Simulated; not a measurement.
Consider a (001) superlattice of 3 double layers of GaSb and 11 of InAs (both in the zinc blende type), in-plane lattice that of GaSb; the cell holds Ga3Sb3In11As11; its two interfaces are unlike, and offsets are their mean.

These are PBE (plane waves to 420 eV, PAW) values and carry that method's errors. No spin–orbit coupling; with elements this heavy it can move edges by tenths of an eV. Its k-point mesh 7×7×1, Fermi–Dirac width 0.01 eV.

Problem. Predict its period and gap.

Solution. The period comes out as 43.13 Å, the in-plane lattice vector is 4.400 Å and the strain of bulk InAs held on this lattice, in plane and along the normal is +0.57 %, then -0.71 %. The PBE gap of the superlattice over the mesh and listed points off it is under 0.05 eV.
